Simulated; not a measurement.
Take Fe in the hcp (Mg type) structure (space group P6_3/mmc, No. 194; a = 2.430 Å, c = 3.844 Å; not spin-polarised; a cell from a computed database, its experimental status unchecked; relaxed with 0.1 eV smearing) as the base. Axes: x lies along a and z along c of the hexagonal cell.

Calculations: PBEsol (plane waves to 420 eV, PAW, without spin-orbit coupling).

Now apply this change: uniaxial stress, 5 GPa compression along x; all other stress components relax to zero.

**Question.** Estimate the effect on the strain response.

**Answer.** The strain response (xx, yy, zz) amounts to (−0.93, +0.26, +0.17) %.

Beyond what the load breaks, stability against distortions was not tested. Starting moments died away, wholly or in part, for the base; another magnetic solution may exist. The final runs are not spin-polarised. This is not the structure that Fe has at room temperature and ambient pressure.

The program is a quantum-chemistry and plane-wave code.
